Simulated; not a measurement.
Response to strain in TlBiS2

Consider TlBiS₂ (space group R-3m, No. 166; a = 4.0853 Å, c = 21.6959 Å (hexagonal axes)). Axes: x lies along a and z along c of the hexagonal cell.

Strains are applied to the cell and any free atomic positions relax; under biaxial strain the out-of-plane vector relaxes too.

Computed with plane-wave PAW DFT at the PBEsol level (unnamed code 420 eV), no spin-orbit coupling.

Notes on the quantities. energy relative to the base: free energy F; pressure: mean of the normal stresses, compression positive.

| case | energy relative to the base | pressure | band gap | shortest interatomic distance |
|---|---|---|---|---|
| base | 0 meV/atom | 0.0 GPa | 0.15 eV | 5.348 bohr |
| biaxial strain −3.00 %, plane normal [001], relaxed out of plane | +11 meV/atom | 1.6 GPa | zero | 5.299 bohr |
| biaxial strain −2.40 %, plane normal [001], relaxed out of plane | +7.2 meV/atom | 1.3 GPa | zero | 5.308 bohr |
| biaxial strain −1.20 %, plane normal [001], relaxed out of plane | +1.8 meV/atom | 0.61 GPa | 0.14 eV | ? |
| biaxial strain −0.60 %, plane normal [001], relaxed out of plane | +0.4 meV/atom | ? | 0.19 eV | 5.338 bohr |

Some entries are withheld; estimate them.


- biaxial strain −1.20 %, plane normal [001], relaxed out of plane, shortest interatomic distance: 5.328 bohr
- biaxial strain −0.60 %, plane normal [001], relaxed out of plane, pressure: 0.30 GPa

The mesh was chosen for an insulator and is coarse for the gapless case. Spin-orbit coupling, missing from the scalar runs, can matter with Bi and Tl. Stability against distortions was not tested. The final runs are not spin-polarised. A zero or small gap of TlBiS2 can be the functional's error rather than a property of the material.
